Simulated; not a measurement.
**Au with two functionals, x(Cu) = 0.5, 4 atoms, I4_1/amd**

The reference is Au in the fcc (Cu type) structure (space group Fm-3m, No. 225; a = 4.157 Å).

(Cell as relaxed with PBE.)

Levels (PAW): PBE (420 eV, spin-orbit coupling left out); PBEsol (420 eV, no spin-orbit coupling).

Each level relaxes its own structure.

| base | PBE | PBEsol |
|---|---|---|
| volume per atom | 17.96 Å³ | 17.02 Å³ |
| lattice parameter a | 4.157 Å | 4.083 Å |
| band gap | zero | zero |

One thing is altered: a fraction x = 0.5 of the Au sites is given to Cu, ordered in a cell of 4 atoms (starting symmetry I4_1/amd) and fully relaxed.

| quantity | PBE | PBEsol |
|---|---|---|
| shortest interatomic distance | 2.724 Å | 2.675 Å |
| mixing energy (to 0.01 eV only: unlike meshes or grids) | -0.03 eV/atom | -0.03 eV/atom |
| deviation of the volume from the linear (Vegard-type) interpolation | +1.0 % | +1.1 % |

PBE's shortest interatomic distance lies 0.049 Å above PBEsol's (1.8 %); the two agree on the mixing energy. Neither level is exact; PBEsol is the comparison here, not a measurement.

These are small ordered cells, not random alloys; other orderings at the same x differ. Stability against distortions was not tested. The final runs are not spin-polarised.
